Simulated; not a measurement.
How a calculation on simple cubic atomic hydrogen (Pm-3m, 1 atom in the cell) responds to its settings

```yaml
crystal:
  lattice:
    - [1.49777, 0.00000, 0.00000]
    - [0.00000, 1.49777, 0.00000]
    - [0.00000, 0.00000, 1.49777]
  atoms:
    - { symbol: H, position: [0.00000, 0.00000, 0.00000] }
```

Base run A: LDA (PW92), default PAW files made with PBE, self-consistent single point.

Its settings: kpoints.mp_grid.grid = 17 17 17; kpoints.mp_grid.shift = 0.5 0.5 0.5; hamiltonian.xc = lda; hamiltonian.pseudopotentials = {kind: paw} (the program's default PAW files); scf.occupations.method = fermi_dirac; scf.occupations.width = 0.0073 Ry.

The starting cell was generated: these elements placed on a structure prototype, without a prior relaxation; it need not be a known phase or ordering of this composition. In the base run, with a pressure of about -10 GPa the cell is away from its equilibrium volume at this level. The program's pressure includes its estimate of the finite-basis (Pulay) stress.

ΔF is the free energy per atom less that of run A. 

Runs F, H, K sample the zone with one k-point, far too few for so small a cell. In the other supercells, rounding up makes the mesh slightly denser than run A's along each repeated direction. Their small shifts in energy and pressure come from this change of mesh, not from the supercell itself, which describes the same crystal.

Runs:
- B: 2 x 1 x 1 supercell, mesh divided and rounded up; kpoints.mp_grid.grid: 17 17 17 → 9 17 17
- C: 1 x 2 x 1 supercell, mesh divided and rounded up; kpoints.mp_grid.grid: 17 17 17 → 17 9 17
- D: 1 x 1 x 2 supercell, mesh divided and rounded up; kpoints.mp_grid.grid: 17 17 17 → 17 17 9
- E: 2 x 2 x 1 supercell, mesh divided and rounded up; kpoints.mp_grid.grid: 17 17 17 → 9 9 17
- F: 2 x 2 x 1 supercell at the zone centre alone; kpoints.mp_grid.grid: 17 17 17 → 1 1 1; kpoints.mp_grid.shift: 0.5 0.5 0.5 → default
- G: 2 x 2 x 2 supercell, mesh divided and rounded up; kpoints.mp_grid.grid: 17 17 17 → 9 9 9
- H: 2 x 2 x 2 supercell at the zone centre alone; kpoints.mp_grid.grid: 17 17 17 → 1 1 1; kpoints.mp_grid.shift: 0.5 0.5 0.5 → default
- I: 3 x 1 x 1 supercell, mesh divided and rounded up; kpoints.mp_grid.grid: 17 17 17 → 6 17 17
- J: 3 x 3 x 1 supercell, mesh divided and rounded up; kpoints.mp_grid.grid: 17 17 17 → 6 6 17
- K: 3 x 3 x 1 supercell at the zone centre alone; kpoints.mp_grid.grid: 17 17 17 → 1 1 1; kpoints.mp_grid.shift: 0.5 0.5 0.5 → default

| run | ΔF (meV/atom) | pressure (GPa) | k-points | valence electrons |
|---|---|---|---|---|
| A | 0.00 | -9.60 | 165 | 1 |
| B | -0.31 | -9.50 | 225 | 2 |
| C | -0.31 | -9.50 | 225 | 2 |
| D | -0.31 | -9.50 | 225 | 2 |
| E | 1.72 | -9.53 | 135 | 4 |
| F | -2712.1 | -82.11 | 1 | 4 |
| G | 3.4 | -9.64 | 35 | 8 |
| H | 559.8 | 39.90 | 1 | 8 |
| I | -0.31 | -9.50 | 135 | 3 |
| J | 1.72 | -9.53 | 54 | 9 |
| K | -3627.1 | -138.03 | 1 | 9 |

Run E against A: The free energy goes up by 1.7 meV/atom and the pressure moves little (-9.60 to -9.53 GPa).

Run G against A: The free energy goes up by 3.4 meV/atom and the pressure hardly changes (-9.60 to -9.64 GPa).

Run I against A: The free energy hardly moves (within 1 meV/atom) and the pressure goes from -9.60 to -9.50 GPa.

Keys are those of the program.
